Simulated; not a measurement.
## By hand: formation energy of Li3Al13O (R3) from the elements

We look at the formation energy of Li3Al13O (R3) from the elements. Reaction: 3 Li (bcc) + 13 Al (fcc) + 1/2 O2 (gas) → Li3Al13O (R3). Negative: the products are lower in energy. The value is per atom of the solid.

Li3Al13O (R3), 17 atoms in the cell; this is a structure built by hand that this text hasn't matched to a measured one. Conventional cell: a = b = 9.7752 Å, c = 9.5975 Å, α = β = 90.00°, γ = 120.00°.

Method: PAW, neutral cells at 0 K with nuclei at rest, on structures from PBE+D3(BJ). The program runs with its PAW set soft_1. Other levels take these structures. The lattices are those relaxed with PBE+D3(BJ), so at other levels the solids can be strained, which adds to the spread. Larger cells are relaxed on a coarser mesh till forces fall under 0.03 eV/Å, which some starts already meet. A dispersion term (D3(BJ), or D4 for r2SCAN) was computed beside these levels and is taken off wherever the name lacks it. Space groups of crystals are read within 0.01 Å.

Total energies of the cells in eV, at zero smearing width. They compare only within one column; the weights balance every element.

| cell | atoms | weight | PBE | RPBE |
|---|---|---|---|---|
| Li3Al13O (R3) | 17 | +2 | -8169.02148 | -8210.96379 |
| Li (bcc) | 1 | −6 | -204.67839 | -205.42297 |
| Al (fcc) | 1 | −26 | -537.49687 | -540.42930 |
| O2 (gas) | 2 | −1 | -1129.95062 | -1133.90065 |

PBE: 2 × (-8169.02148) − 6 × (-204.67839) − 26 × (-537.49687) − (-1129.95062) = -5.103 eV; dividing by 34 atoms gives -0.15 eV/atom.

RPBE: 2 × (-8210.96379) − 6 × (-205.42297) − 26 × (-540.42930) − (-1133.90065) = -4.327 eV; dividing by 34 atoms gives -0.13 eV/atom.

What follows from the PBE value: A formula unit of Li3Al13O has 17 atoms, so it forms with -0.1501 × 17 = -2.552 eV, or -246.2 kJ/mol at 96.485 kJ/mol per eV.
